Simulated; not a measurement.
Results of PBE (plane waves, PAW) for rock-salt LaSe.

Settings: plane-wave cutoff 500 eV, scalar-relativistic PAW data made under PBE.

Computed at the level's own relaxed cell.

Question: What does this level give for the equilibrium volume per atom and lattice parameter a?

Answer: 
- equilibrium volume per atom: 28.48 Å³/atom
- lattice parameter a: 6.107 Å

Spin–orbit coupling is not included.

Static lattice: no zero-point or thermal effects.

Cost on a shared machine: very roughly 40 core-seconds.
